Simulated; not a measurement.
For Sr₂Sb (I4/mmm, No. 139), PBE-D4 (PAW) gives:

| Item | Result |
|---|---|
| lattice parameter a | 4.989 Å |
| lattice parameter c | 17.720 Å |
| formation enthalpy | -0.808 eV/atom |

Q: What does r²SCAN (plane waves, PAW) give for the same quantities?

A: 
- lattice constant a: 5.043 Å (grows by 1.1 %)
- lattice parameter c: 17.810 Å (grows by 0.5 %)
- formation enthalpy: -1.054 eV/atom (moves by -0.246 eV/atom)

Changes are worked out from the printed values.

Unless a cell is named, each level is at its own relaxed cell (PBE-D4 36.75, r²SCAN 37.75 Å³/atom).

Levels without +SOC leave out spin–orbit coupling, which shifts energies and cells of such heavy elements.

Caveats: a distance lies near a switch of the dispersion term, which can move the cell (PBE-D4). The program's density-functional and Hartree–Fock values are scalar-relativistic unless marked +SOC, with PAW data made under PBE.
